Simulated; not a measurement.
Base system: KZnF3 in the cubic perovskite structure (space group Pm-3m, No. 221; a = 4.127 Å). Axes: x, y, z lie along the cube axes.

Level of theory: PBE, no spin-orbit coupling.

Strains are applied to the cell and any free atomic positions relax.

One change was made to it. Results:

```json
[
 {"quantity": "band gap", "base": "3.71 eV", "after": "3.57 eV"},
 {"quantity": "energy relative to the base (free energy F)", "base": "0 meV/atom", "after": "+4.1 meV/atom"},
 {"quantity": "smallest direct gap", "base": "5.22 eV", "after": "4.97 eV"}
]
```

**Question.** What was done to the base?
A. uniaxial strain ε_zz = +1.80 %
B. uniaxial strain ε_zz = +1.20 %
C. uniaxial strain ε_zz = +2.40 %
D. uniaxial strain ε_zz = +3.00 %
E. uniaxial strain ε_zz = +0.60 %

**Answer.** D, uniaxial strain ε_zz = +3.00 %. For comparison, the energy relative to the base in the other runs: uniaxial strain ε_zz = +2.40 % gives +2.7 meV/atom; uniaxial strain ε_zz = +1.80 % gives +1.5 meV/atom; uniaxial strain ε_zz = +0.60 % gives +0.2 meV/atom; uniaxial strain ε_zz = +1.20 % gives +0.7 meV/atom.

No phonon test of stability was made. Many cubic perovskites are stable only at high temperature; tilts and polar distortions were not tested.
